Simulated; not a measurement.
Starting geometry of a relaxation of a model of amorphous Al44O66 on silicon (001), as a machine-learned potential (CHGNet) left it. It is a model cell: composition and starting density were chosen by hand.

```xyz
182
Lattice="10.9400 0.0000 0.0000 0.0000 10.9400 0.0000 0.0000 0.0000 23.9002" Properties=species:S:1:pos:R:3 pbc="T T T"
Si     1.8782     4.8200     0.3005
Si     4.1781     1.6418     0.1933
Si     1.3035     9.5438     0.5003
Si     4.1924     7.0439     0.7738
Si     7.3765     4.7923     0.1890
Si     9.8585     1.8416     0.1310
Si     6.4907     9.1465     0.7226
Si     9.2013     6.5448     0.3680
Si    10.9262     0.1522     1.6266
Si     2.7779     2.9723     1.5253
Si     0.0422     5.5909     1.6208
Si     2.7064     8.3655     1.9517
Si     5.4520     0.1378     1.6155
Si     8.3031     2.9994     1.4984
Si     5.6266     5.4839     1.7297
Si     8.2199     8.0881     1.8758
Si     1.3871     1.4993     2.9802
Si     4.1610     4.1312     3.0408
Si     1.3177     6.8877     3.1496
Si     4.1449     9.7693     3.1438
Si     6.9044     1.4742     2.9126
Si     9.6495     4.1531     3.0373
Si     6.8333     6.8080     3.2454
Si     9.5781     9.6449     3.0572
Si     0.0186     2.7758     4.4169
Si     2.6945     0.1057     4.4480
Si    10.9161     8.2679     4.4831
Si     2.7247     5.4836     4.4518
Si     5.5028     2.7182     4.3854
Si     8.1945     0.0648     4.3863
Si     5.4447     8.2547     4.4995
Si     8.2631     5.4344     4.5009
Si     1.3483     4.1176     5.8318
Si     4.1006     1.3732     5.8186
Si     1.3707     9.6181     5.8419
Si     4.0677     6.8540     5.8277
Si     6.8524     4.0516     5.7958
Si     9.5792     1.3881     5.7756
Si     6.8423     9.5988     5.8070
Si     9.6075     6.8304     5.8488
Si    10.9171     0.0220     7.1886
Si     2.6652     2.6871     7.1725
Si     0.0008     5.4705     7.2677
Si     2.7084     8.1971     7.2448
Si     5.4184    10.8741     7.1982
Si     8.2084     2.6916     7.1861
Si     5.4365     5.4094     7.1046
Si     8.2131     8.1941     7.1491
Si     1.2721     1.3688     8.6396
Si     4.0495     4.0348     8.4595
Si     1.3607     6.8516     8.6618
Si     4.0873     9.4567     8.6826
Si     6.8542     1.2507     8.5148
Si     9.5179     4.0710     8.6120
Si     6.8411     6.7438     8.4361
Si     9.6102     9.5247     8.5176
Si    10.8409     2.7358    10.0562
Si     2.5248    10.8558     9.9979
Si    10.8500     8.2183    10.0781
Si     2.7963     5.4237     9.9173
Si     5.4097     2.6078     9.7662
Si     8.0893    10.6768     9.8299
Si     5.5557     7.9566     9.9443
Si     8.0862     5.3821     9.9222
Si     1.3717     4.1181    11.2202
Si     4.1574     1.1371    11.1253
Si     0.9141     9.8994    11.4578
Si     4.7704     5.9971    11.0506
Si     6.4012     4.1923    11.1492
Si     9.9766     1.6221    11.9441
Si     7.4206     8.8262    11.1116
Si     9.1196     7.0907    11.1862
Al     1.3542     4.6806    19.4690
Al     2.2405     1.4776    19.8275
Al     8.4874     3.6257    16.3983
Al     4.5345     2.6049    12.9849
Al     2.3182     6.2725    21.9132
Al     9.6623     2.1208    18.1914
Al     4.2994     8.9069    15.4708
Al    10.7840     6.0869    12.7044
Al     8.9192     0.1038    16.0326
Al     4.8430     1.0050    21.5858
Al     7.2719     6.1022    21.8076
Al     6.4163     3.3854    22.1353
Al     8.1911     1.4981    21.1456
Al     4.2303     7.4624    18.1162
Al     0.4644     4.5927    17.0594
Al     8.6176    10.3243    19.2910
Al     5.8289     0.6084    15.3785
Al     5.5640     4.7451    17.5366
Al     6.6953     9.3937    21.5722
Al     1.6316     8.1612    17.0210
Al     3.2032     4.7900    15.0570
Al     7.1506     7.6731    13.8862
Al     0.5514     8.7682    20.4973
Al     4.5260     6.8490    13.2566
Al     3.7965     8.9858    20.8742
Al    10.1068     8.5842    17.9279
Al     7.2202     2.7996    13.1350
Al     2.1279     8.1090    13.7752
Al     6.3833     4.7544    14.8884
Al     4.5049     1.6954    18.2967
Al     5.6037     9.7462    18.1289
Al     1.8625    10.9034    22.4276
Al     8.6479     6.3653    16.3841
Al     1.3969     2.9981    13.8925
Al    10.8896     7.9318    23.0541
Al     0.5025     0.2846    13.9133
Al     5.0815     9.6201    13.0134
Al     9.0691     4.3517    20.0563
Al     0.8215     3.1439    21.6805
Al     1.6858     2.1117    16.6085
Al     8.0640     7.5904    19.5200
Al     4.4905     5.8063    20.4552
Al    10.1994     8.4580    14.7273
Al     9.0639    10.1657    22.7435
O      1.6302     4.6269    22.5462
O      4.0290     1.2154    19.9751
O      9.7607     4.9491    16.1771
O      4.7728     4.8503    15.9296
O      4.2976     8.9491    19.1454
O      2.5211     8.7768    15.5670
O      7.1310     9.3386    18.8894
O      5.1360     6.0484    18.7120
O      9.5433     8.7309    19.6771
O      2.1509     9.6369    20.9730
O      8.5551     7.6053    15.0557
O      1.6553     3.9529    15.7269
O      9.0658     1.1307    19.5154
O      0.2551     2.6561    17.4675
O      4.9594     2.5702    22.8947
O      3.5028     0.6609    22.8278
O     10.7700     4.3372    20.5078
O      8.0517    10.4624    21.0285
O      8.7752     3.6465    18.3969
O      0.9219     4.5767    12.8849
O      5.1035    10.0799    21.4251
O      8.9054     1.8260    16.5814
O      2.7252     6.9249    17.5115
O      3.0404     6.1466    23.6919
O      1.3661     9.7588    13.1507
O      0.8596     7.2860    21.5399
O      5.3898     3.1643    18.1609
O      6.9699     9.1248    12.7908
O      1.9715     3.1550    20.1293
O      6.9538     7.7531    20.9948
O      9.0396     1.0326    22.7167
O      0.4246     7.3644    13.8870
O      5.2798     8.1289     0.0168
O     10.8398     2.7845    23.1228
O     10.5637     0.0102    12.0018
O      5.1678     8.4659    16.9528
O      7.3116    10.7083    15.5800
O      8.4840     1.7642    12.5300
O      3.2425     3.3884    13.9491
O      0.0374     1.9901    13.3074
O     10.8841     8.0758    16.3826
O      0.8741     8.7346    18.6186
O      8.7259     7.3212    17.8329
O      1.5242     1.2608    15.0955
O      7.7388     3.5906    14.7480
O      7.1912     5.1710    16.6362
O      7.3525     9.6008    23.2048
O     10.4180     9.3502    21.9481
O      6.4230     1.6924    21.1526
O      3.6481     8.4824    12.8801
O      5.8068     1.9258    14.1781
O      6.5757     6.0292    13.7378
O      5.8269     4.9687    21.2390
O      5.4565     8.0382    14.4458
O      2.7296     5.5416    20.2703
O      5.3319     0.4027    17.3722
O      8.2225     3.3145    21.2058
O      2.7554     1.5631    17.8811
O      1.1928     1.1664    21.2779
O     10.1395    10.3166    14.8926
O      8.3525     5.9487    20.2176
O      3.9286     7.2924    21.3666
O      5.0788    10.9374    11.9221
O      4.6348    10.4493    14.6878
O      3.0786     6.3508    14.2497
O      9.3898    10.2334    17.5865
```

Method: PBE, scalar-relativistic without spin-orbit coupling (plane waves to 420 eV, PAW). Sampling: the zone centre alone; Fermi-Dirac width 0.05 eV; no spin polarisation. One k-point is coarse where levels lie close to the Fermi energy, as here: forces can move by some tenths of an eV/Å on a denser mesh. The cell may change along c alone.

Cut-offs for bonds: Si-Si 2.60 Å, Si-Al 2.55 Å, Si-O 2.12 Å, Al-Al 2.66 Å, Al-O 2.30 Å, O-O 1.58 Å. Two cations that share two anions don't count as bonded, nor two that share one unless they lie closer than Si-Si 2.38 Å, Si-Al 2.48 Å, Al-Al 2.59 Å.

Q: What does the relaxation do?

A: The energy falls by 30 meV/atom in 34 steps, and the largest force component goes from 1.34 to 0.024 eV/Å. The run converged. The volume changes by -1.2 %, to 2826.5 Å³ (the energy change holds a step of up to some meV/atom where a fresh plane-wave basis is taken at the new cell). Stress components of up to 1.0 GPa stay. Mean coordination at one set of cut-offs (metal atoms count anions alone where O, N, F or Cl are present; crystal and film together): Si 3.94 to 3.97, Al 4.05 to 3.98, O 2.97 to 2.92.

Q: How do the atoms move (Å, apart from the cell's own change and a common shift)?

A: 
```csv
atom,dx,dy,dz
O168,0.82,-0.04,0.79
O164,0.40,0.72,-0.45
Si8,-0.77,-0.06,-0.41
O128,0.03,0.25,0.52
O170,-0.05,-0.54,-0.04
Al76,-0.04,0.38,0.36
Si70,-0.27,-0.27,-0.32
Al107,-0.26,-0.25,0.32
Al106,0.00,-0.02,-0.44
Si5,-0.15,-0.35,0.18
Al104,-0.28,-0.14,-0.28
Si62,0.21,0.27,0.23
Al80,0.24,0.22,-0.22
O155,-0.24,0.15,0.25
Al93,-0.17,0.21,0.25
O180,0.20,-0.28,-0.10
Al105,-0.26,-0.06,-0.24
O127,0.07,0.35,-0.02
O161,-0.25,-0.15,0.20
O148,-0.01,0.30,-0.18
Si66,0.05,0.27,0.21
O162,-0.01,-0.12,0.32
Al116,0.24,-0.17,-0.17
O160,-0.12,0.29,-0.11
Al87,-0.28,-0.01,0.19
Al74,0.11,0.28,-0.14
O150,0.19,-0.21,0.13
O156,-0.03,-0.07,-0.30
Al79,0.10,-0.27,-0.12
Si11,0.05,0.25,-0.15
Al96,-0.26,-0.11,-0.08
Al101,-0.26,-0.02,-0.14
O171,-0.14,0.24,0.00
O145,0.14,0.24,-0.03
O144,-0.22,-0.17,-0.06
Al99,-0.01,-0.17,0.22
O141,0.15,0.23,-0.01
Si65,0.20,-0.18,-0.01
O175,0.12,0.17,-0.18
O181,-0.24,0.12,0.02
Al112,-0.02,0.25,-0.07
Si58,0.09,0.24,0.06
O139,0.08,-0.13,-0.21
Al100,-0.02,0.23,0.07
O142,-0.11,0.05,0.20
O136,-0.21,0.08,-0.07
O146,-0.14,0.00,-0.19
Al73,-0.14,0.15,0.10
Si14,0.09,-0.15,0.13
Si69,0.20,0.02,0.06
Si22,0.08,0.15,-0.12
O133,-0.03,-0.16,0.12
O158,0.03,-0.20,0.03
Al75,-0.14,0.02,0.14
Al109,-0.05,0.06,-0.18
O132,-0.17,-0.06,-0.07
O154,-0.02,-0.11,0.16
Si2,-0.16,-0.09,-0.05
O152,0.10,-0.14,-0.09
O172,-0.08,-0.11,-0.13
Si68,0.19,-0.01,-0.01
O165,0.02,-0.11,0.15
O151,-0.04,-0.18,-0.04
O179,0.05,0.07,-0.17
O130,0.03,-0.02,0.18
Si16,-0.16,-0.05,-0.08
O120,-0.07,0.12,0.12
O167,-0.11,-0.14,0.02
Al89,0.04,-0.17,-0.01
Al83,-0.12,0.10,-0.07
Si3,-0.07,-0.08,-0.13
Al86,0.04,-0.12,-0.11
O182,0.15,-0.05,0.02
O147,0.02,-0.13,0.10
O125,0.02,-0.16,0.02
Si6,0.05,-0.14,0.05
O121,0.04,-0.13,-0.08
O131,-0.12,-0.10,-0.04
O174,0.00,0.14,-0.06
O126,0.10,-0.06,-0.09
Al103,0.05,-0.10,-0.10
Al98,0.01,-0.14,-0.04
O159,-0.03,-0.07,-0.12
O169,-0.09,0.00,0.11
Al88,0.12,-0.07,0.01
Al77,-0.06,0.10,0.08
O124,-0.07,-0.08,0.09
Si71,-0.03,0.12,-0.07
Al108,-0.06,0.11,-0.05
Al115,0.04,0.10,0.08
O178,0.01,0.01,0.13
Si56,0.03,0.10,0.08
Si52,-0.05,0.10,0.07
O134,0.10,-0.09,0.01
O173,-0.05,-0.07,0.10
Al113,0.01,-0.09,-0.09
O135,0.11,0.00,0.06
O157,0.10,-0.06,-0.04
Si9,-0.04,-0.12,-0.01
O123,0.05,0.09,-0.06
Al110,-0.04,-0.06,0.10
Si61,0.07,0.10,0.01
Si24,-0.05,-0.09,-0.06
Al85,0.03,-0.09,0.07
Si7,-0.06,0.03,-0.10
Al102,0.03,-0.07,-0.09
O143,0.04,-0.10,-0.04
Al97,0.08,-0.05,-0.07
O177,-0.07,-0.07,0.05
Si25,0.01,0.09,-0.06
Si19,0.09,0.05,-0.03
Si48,0.09,0.05,0.02
Si55,0.06,0.04,-0.08
Si60,0.09,0.00,0.06
Si59,0.09,-0.05,0.02
Si64,0.05,0.05,-0.08
Si10,-0.05,-0.07,0.06
O176,0.08,0.06,0.00
O153,0.08,-0.07,-0.01
Si63,0.02,0.05,-0.09
Si49,0.02,0.07,-0.07
Si15,-0.04,-0.05,0.08
O122,0.07,0.07,0.02
Al114,-0.09,0.02,0.05
Si45,0.02,0.02,0.10
Si51,0.09,0.00,0.05
Al90,0.01,-0.06,0.07
Si53,0.03,0.02,0.09
Si12,0.02,0.08,-0.04
O129,0.05,-0.04,0.07
Al92,0.06,-0.07,0.01
Si67,0.06,0.06,-0.03
O119,-0.08,-0.02,0.02
Al82,-0.06,-0.06,-0.02
Al94,0.03,-0.02,0.07
Si18,-0.01,-0.06,0.05
Al91,0.04,0.00,-0.07
Si57,0.02,0.06,-0.06
Si72,-0.06,0.05,0.02
Si38,0.00,0.04,-0.07
Si54,0.04,0.02,-0.06
Si50,0.06,0.04,-0.01
Si47,0.04,0.05,-0.05
Al111,0.06,-0.04,0.02
Si1,-0.02,-0.05,0.05
Si42,0.05,0.05,-0.01
Al81,0.04,-0.02,0.05
Si21,0.03,-0.06,0.01
Si40,0.06,0.04,0.00
Si39,0.02,0.02,0.07
Si43,0.06,0.03,0.00
Si44,-0.01,0.07,0.01
Si23,-0.03,-0.01,0.06
Si30,-0.02,-0.06,0.00
Si13,-0.04,0.01,-0.05
O140,-0.03,-0.02,0.05
O117,0.04,-0.05,0.01
Si41,0.00,0.05,-0.04
Si29,0.03,-0.05,0.02
Al95,0.05,-0.03,0.01
Al78,0.00,-0.04,0.04
Si32,0.05,0.02,-0.01
Si36,0.00,0.06,0.00
Si34,0.04,0.00,0.04
O137,0.02,-0.01,-0.05
Al84,-0.02,-0.05,0.00
Si17,-0.04,-0.03,-0.01
O118,0.01,-0.01,-0.05
Si27,0.03,0.01,-0.04
Si31,0.01,0.05,0.01
Si33,0.04,0.03,-0.02
O138,0.00,-0.01,0.05
O163,-0.02,-0.02,-0.04
Si26,0.02,0.04,0.01
Si35,0.00,0.04,-0.02
Si37,0.04,0.00,-0.02
O149,-0.03,-0.01,-0.02
Si28,0.03,0.02,-0.02
Si4,0.01,0.01,0.03
Si20,0.01,0.03,0.01
Si46,0.00,-0.01,0.00
O166,-0.01,0.00,-0.01
```
